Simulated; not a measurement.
Functionals compared on OH on the 1x1 (100) surface of rock-salt MgO (cut with top plane Mg + O), one in a 2x2 cell, started at the site 'top O', in the program (plane waves, PAW). The structure was relaxed with PBE; the other rows are single points on it, each with its references at the same level. Cutoff 420 eV (500 eV for r2SCAN). The points keep PBE's geometry, so the relaxation of a polaron and the settling of charge on one site are left out.

Slab: 34 atoms, 6.4 Å thick at the start under the adsorbate (thin: gaps and levels are the slab's own); k 3x3x1, smearing 0.01 eV, dipole-corrected; 16 atoms held, the rest relaxed; symmetry of the start imposed; spin-polarised, ending with about 1.0 μB a cell; orders that need a larger cell were not tried, no spin-orbit, no U, no dispersion correction. At the end it is bonded to 2 Mg. In PBE it is, or lies within 0.03 eV of, the lowest of the starts that converged. These notes are the PBE run's. RPBE: The program's check for a lower electronic state was not made. r2SCAN: The program's check for a lower electronic state was not made. Adsorption energies are against H2O(g) − ½ H2(g). A negative adsorption energy means that the adsorbate is more stable on the surface than in its reference.

```csv
functional,adsorption energy (eV),magnetic moment of the cell (μB),rough cost of the single point
PBE,1.95,1.00,–
RPBE,2.01,1.00,about 2.4 core-minutes (a rough figure)
r2SCAN,[?],1.00,about 4 core-minutes (a rough figure)
```

What belongs in the gaps?


- r2SCAN, adsorption energy (eV): 1.84

The program is a code for electronic structure.
